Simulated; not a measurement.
Structures of equal composition on the (100) surface of silicon: 1 pair of surface atoms bonded, Ge on one of 2 surface atoms, H on every dangling bond; 1 pair of surface atoms bonded, Ge on one of 2 atoms of the third shell, H on every dangling bond; 1 pair of surface atoms bonded, Ge on one of 2 atoms under the surface, H on every dangling bond. The slabs share one bottom face, and each structure is named by its start. These are constructed structures in small cells; real faces may alloy, dewet or reconstruct in larger ones, and not all known structures of the face are among them. Slabs of 20 Si and Ge atoms per cell, Fermi-Dirac smearing of 0.025 eV. Bottom of the slabs: built like the top, H on every dangling bond, free. Relaxed from the named starts with such symmetry as they have, on meshes of like density; energies extrapolated to zero smearing; spin only where a row says so; no spin-orbit coupling, no U. Brackets mark spin-polarised runs, whose order is one that fits the cell. Where a second, spin-polarised start was run, the lower counts.

All values below come from PBE (plane waves to 420 eV, PAW).

**Question.** Order them by energy per 1x1 cell (lowest first) at the level PBE.

**Answer.** 1 pair of surface atoms bonded, Ge on one of 2 atoms of the third shell, H on every dangling bond (0.000 eV), 1 pair of surface atoms bonded, Ge on one of 2 atoms under the surface, H on every dangling bond (0.015 eV), 1 pair of surface atoms bonded, Ge on one of 2 surface atoms, H on every dangling bond (0.063 eV)
